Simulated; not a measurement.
ZrCl₂ (R3m, No. 160), treated with PBEsol (plane waves, PAW).

Numerical settings: plane-wave cutoff 500 eV, 14×14×14 k mesh, gaussian smearing 0.02 eV, scalar-relativistic PAW data made under PBE.

Cell (relaxed at this level):

```
CELL_PARAMETERS angstrom
      1.68059     0.97029     6.88720
     -1.68059     0.97029     6.88720
      0.00000    -1.94058     6.88720
ATOMIC_POSITIONS crystal
  Zr 0.00008 0.00008 0.00008
  Cl 0.41535 0.41535 0.41535
  Cl 0.25147 0.25147 0.25147
```

What does this level give for the band gap?


band gap: 0.93 eV (on the SCF k mesh)

Note: the volume lies 5 % above that of the published cell; the cell has widely spaced layers and the level no dispersion term, so their spacing and the moduli can rest on weak binding.

Spin–orbit coupling is not included.
